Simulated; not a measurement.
In2HgTe4, pressure series

Consider In$_{2}$HgTe$_{4}$ (space group I-4, No. 82).

```cif
data_HgIn2Te4
_chemical_formula_sum 'In2 Hg1 Te4'
_space_group_name_H-M_alt 'P 1'
_space_group_IT_number 1
_cell_length_a 7.60815
_cell_length_b 7.60815
_cell_length_c 7.60815
_cell_angle_alpha 131.650
_cell_angle_beta 131.650
_cell_angle_gamma 70.782
loop_
_space_group_symop_operation_xyz
  'x, y, z'
loop_
_atom_site_label
_atom_site_type_symbol
_atom_site_fract_x
_atom_site_fract_y
_atom_site_fract_z
_atom_site_occupancy
In1 In 0.75000 0.25000 0.50000 1
Hg1 Hg 0.00000 0.00000 0.00000 1
Te1 Te 0.36145 0.42101 0.50297 1
Te2 Te 0.57899 0.08196 0.94044 1
Te3 Te 0.91804 0.85848 0.49703 1
Te4 Te 0.14152 0.63855 0.05956 1
In2 In 0.50000 0.50000 0.00000 1
```

Cell and atoms are relaxed at each pressure.

Method: PBEsol, no SOC.

Notes on the quantities. enthalpy: H = E + PV relative to the base's energy.

| change | width of the top valence band | band gap | enthalpy | lattice parameter a |
|---|---|---|---|---|
| base | 1.12 eV | 0.50 eV | – | 6.231 Å |
| pressure 0.9 GPa | 1.22 eV | 0.49 eV | +0.19 eV/atom | 6.165 Å |
| pressure 2.1 GPa | 1.33 eV | 0.47 eV | +0.44 eV/atom | 6.094 Å |
| pressure 4.5 GPa | 1.49 eV | (withheld) | +0.91 eV/atom | (withheld) |

### Question
Some entries are withheld; estimate them.

### Answer

- pressure 4.5 GPa, band gap: 0.45 eV
- pressure 4.5 GPa, lattice parameter a: 5.988 Å

Spin-orbit coupling, missing from the scalar runs, can matter with Hg and Te. Load acts through the strain it causes; cell and atoms are relaxed under it. Stability against distortions was not tested.
